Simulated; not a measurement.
We look at the reaction energy. Reaction: 12 BP (zinc blende) → 10 P (black phosphorus) + 2 B6P (R-3m). Negative: the products are lower in energy.

P (black phosphorus, Cmce), 4 atoms in the cell, k-point mesh 10×8×10 on the run's own vectors. Conventional cell: a = 3.3232 Å, b = 10.1915 Å, c = 4.1583 Å, α = β = γ = 90.00°.

B6P (R-3m), 14 atoms in the cell; this is a cell whose start was taken from, or built on, an entry of a structure database, and that this text hasn't matched to a measured one, k-point mesh 8×8×8 on the run's own vectors.
```yaml
crystal:
  lattice:
    - [2.97722, 1.71890, 3.91682]
    - [-2.97722, 1.71890, 3.91682]
    - [0.00000, -3.43780, 3.91682]
  atoms:
    - { symbol: B, position: [0.28260, 0.81606, 0.81606] }
    - { symbol: B, position: [0.71740, 0.18394, 0.18394] }
    - { symbol: B, position: [0.81606, 0.81606, 0.28260] }
    - { symbol: B, position: [0.18394, 0.18394, 0.71740] }
    - { symbol: B, position: [0.81606, 0.28260, 0.81606] }
    - { symbol: B, position: [0.18394, 0.71740, 0.18394] }
    - { symbol: B, position: [0.67349, 0.98662, 0.98662] }
    - { symbol: B, position: [0.32651, 0.01338, 0.01338] }
    - { symbol: B, position: [0.98662, 0.98662, 0.67349] }
    - { symbol: B, position: [0.01338, 0.01338, 0.32651] }
    - { symbol: B, position: [0.98662, 0.67349, 0.98662] }
    - { symbol: B, position: [0.01338, 0.32651, 0.01338] }
    - { symbol: P, position: [0.59509, 0.59509, 0.59509] }
    - { symbol: P, position: [0.40491, 0.40491, 0.40491] }
```

BP (zinc blende, F-43m), 2 atoms in the cell, k-point mesh 12×12×12 on the run's own vectors.
```
BP
1.0
    0.00000     2.25354     2.25354
    2.25354     0.00000     2.25354
    2.25354     2.25354     0.00000
B P
1 1
Direct
  0.00000   0.00000   0.00000
  0.25000   0.25000   0.25000
```

Computed with an electronic-structure code (plane waves, PAW), its PAW set soft_1, cutoff 500 eV. The structures are at rest with PBE+D3(BJ); other levels are single points on them. Neutral cells; Fermi-Dirac smearing of at most 0.05 eV in the solids, energies taken to zero width. The lattices are those relaxed with PBE+D3(BJ), so at other levels the solids can be strained, which shifts the reaction energy. A dispersion term (D3(BJ), or D4 for r2SCAN) was computed beside these levels and is taken off wherever the name lacks it. Space groups of crystals are read within 0.01 Å. Static lattices, no vibrational contributions. Cells are local rest points, mostly with their start's symmetry.

Task: What is the computed value (r2SCAN)?

Result: 7.46 eV, for 12 BP (zinc blende) → 10 P (black phosphorus) + 2 B6P (R-3m).

Task: What do the other levels give, and how wide is the spread?

Result: 
```
Functional  value (eV)  less r2SCAN
----------  ----------  -----------
r2SCAN+D4         7.75         0.29
```

The levels shown span 0.29 eV, from r2SCAN (7.46) to r2SCAN+D4 (7.75). This is the D4 term alone, on the same lattices, and not a spread between functionals.

The program is a quantum-chemistry and plane-wave code.
